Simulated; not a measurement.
## HfO2, response to strain

Base system: HfO$_{2}$ in the fluorite structure (space group Fm-3m, No. 225; a = 5.044 Å). Axes: x, y, z lie along the cube axes.

Strains are applied to the cell and any free atomic positions relax.

Level of theory: PBEsol (PAW; 420 eV plane waves; no SOC).

Candidates:
(a) uniaxial strain ε_zz = +0.50 %
(b) uniaxial strain ε_zz = +2.50 %
(c) uniaxial strain ε_zz = +1.50 %
(d) uniaxial strain ε_zz = −1.00 %

Before the change:

Band gap: 3.69 eV

**Question.** Order them by band gap, highest first.

**Answer.** (a) uniaxial strain ε_zz = +0.50 % (3.66 eV), (d) uniaxial strain ε_zz = −1.00 % (3.63 eV), (c) uniaxial strain ε_zz = +1.50 % (3.59 eV), (b) uniaxial strain ε_zz = +2.50 % (3.50 eV)

With Hf present, leaving out spin-orbit coupling can change the band edges. No phonon test of stability was made. This is not the structure that HfO2 has at room temperature and ambient pressure.
